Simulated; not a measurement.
Si on the 1x1 (110) surface of zinc-blende GaAs (cut with top plane As + Ga), one in a 2x1 cell, started at the site 'top As'

Host crystal: zinc-blende GaAs, with a band gap (PBE, scalar-relativistic without spin-orbit coupling).

The numbers are results of PBE (plane waves to 420 eV, PAW), not measurements.

Set-up: 21 atoms, 8.6 Å thick at the start under the adsorbate (thin: gaps and levels are the slab's own); mesh 3x4x1; 0.01 eV smearing; dipole correction on; 8 atoms held, the rest relaxed; symmetry of the start imposed; spin-polarised, no spin-orbit, no U, no dispersion correction. The starting moment vanished. At the end it is bonded to As + 2 Ga. In PBE it is, or lies within 0.03 eV of, the lowest of the starts that converged.

```yaml
adsorption_energy_against_an_atom_in_bulk_silicon: 1.76 eV
change_of_the_step_from_the_bottom_to_the_top_vacuum_level_against_the_clean_slab: -0.30 eV
energy_released_by_relaxation: 1.47 eV
height of the binding atom over the mean of the host atoms within 0.3 Å of the top one: 0.230 Å
magnetic_moment_of_the_cell: 0.00 μB
nearest_host_atoms_of_the_binding_atom: As at 2.49 Å, Ga at 2.61 Å, Ga at 2.61 Å
largest_move_of_a_host_atom: 0.62 Å
note: in the relaxation the adsorbate left its starting site by 2.6 Å
cost: roughly 50 core-minutes
```

A negative adsorption energy means that the adsorbate is more stable on the surface than in its reference.
